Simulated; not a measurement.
## Polytypes of Ru

Each stacking of close-packed layers was relaxed in full (these are hypothetical stackings: ruthenium's own structure is hcp, 2H with h layers only, which is not in the table); h and c name layers with hexagonal and cubic neighbours, and n counts the layers along c. The k-point meshes leave errors of the order of half a meV per atom in these differences.

Calculation: PBE (plane waves to 420 eV, PAW). Scalar-relativistic, without spin–orbit coupling; the runs are not spin-polarised.

| polytype (h, c layers) | hexagonality (%) | space group | a (Å) | c/(n a) | E − E(3C), PBE (meV/atom) |
|---|---|---|---|---|---|
| 8H (hcccccch) | 25 | P-3m1 | 2.703 | 0.8085 | -28 |
| 18R (hcccch) | 33 | R-3m | 2.706 | 0.8057 | -37 |
| 6H (hcchcc) | 33 | P6_3/mmc | 2.708 | 0.8055 | -37 |
| 15R (hcchc) | 40 | R-3m | 2.709 | 0.8044 | -34 |
| 8H (hcchchhc) | 50 | P-3m1 | 2.712 | 0.8010 | -49 |
| 6H (hchhhc) | 67 | P-6m2 | 2.714 | 0.7975 | -67 |
| 15R (hchhh) | 80 | R-3m | 2.718 | 0.7938 | -86 |
